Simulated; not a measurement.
Consider PbF₂ (space group Pnma, No. 62; a = 6.407 Å, b = 3.864 Å, c = 7.664 Å).

All numbers come from PBEsol, no spin-orbit coupling.

Before the change:

| Property | Result |
|---|---|
| Band gap | 4.22 eV |

It is then changed as follows: every lattice vector is shortened by 4.61 %, atoms relaxed at fixed cell.

Question: Estimate the effect on the largest internal atomic displacement.

Answer: The largest internal atomic displacement comes out as 0.217 Å.

Question: How does this affect the band gap?

Answer: The band gap falls by 0.48 eV, from 4.22 eV to 3.74 eV.

Question: What happens to the energy relative to the base?

Answer: The energy rises by 64 meV/atom.

Spin-orbit coupling, missing from the scalar runs, can matter with Pb. The cells carry an imposed strain or load. Stability against distortions was not tested.
